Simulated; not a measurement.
For InSe (P-6m2, No. 187), PBE-D4 (PAW) gives:

* **lattice parameter a**: 4.034 Å
* **c axis length**: 16.562 Å

Problem. What does r²SCAN-D4 (PAW) give for the same quantities?

Solution. 
- lattice constant a: 4.028 Å (shrinks by 0.1 %)
- lattice parameter c: 16.980 Å (increases by 2.5 %)

Changes are worked out from the printed values.

Unless a cell is named, each level is at its own relaxed cell (PBE-D4 29.18, r²SCAN-D4 29.83 Å³/atom).

Caveats: the relaxation could not lower the start's symmetry, so the cell can be a saddle point above a distorted one (PBE-D4, r²SCAN-D4). The program's density-functional and Hartree–Fock values are scalar-relativistic unless marked +SOC, with PAW data made under PBE.
